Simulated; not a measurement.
Start from TiC in the rock salt structure (space group Fm-3m, No. 225; a = 4.333 Å; relaxed with 0.1 eV smearing). Axes: x, y, z lie along the cube axes.

(Cell as relaxed with PBE.)

Levels (PAW): PBE (420 eV, without spin-orbit coupling); PBEsol (420 eV, no SOC).

Each level relaxes its own structure.

```json
[
 {"base": "volume per atom", "PBE": "10.17 Å³", "PBEsol": "9.89 Å³"},
 {"base": "lattice parameter a", "PBE": "8.188 bohr", "PBEsol": "8.113 bohr"},
 {"base": "band gap", "PBE": "zero", "PBEsol": "zero"}
]
```

The change: the cell is compressed by 4.51 % along z with no lateral relaxation, atoms relaxed at fixed cell.

```tsv
quantity	PBE	PBEsol
shortest interatomic distance	3.910 bohr	3.874 bohr
pressure (mean of the normal stresses, compression positive)	13.8 GPa	14.7 GPa
energy relative to the base (free energy F)	+39 meV/atom	+41 meV/atom
```

PBE's shortest interatomic distance lies 0.036 bohr above PBEsol's (0.9 %); PBE's pressure lies 0.9 GPa below PBEsol's; PBE's energy relative to the base lies 2.2 meV/atom below PBEsol's. Neither level is exact; PBEsol is the comparison here, not a measurement.

The cells carry an imposed strain or load. Whether these cells are dynamically stable was not tested. The base started in Pnma and relaxed to Fm-3m at this level. The final runs are not spin-polarised.
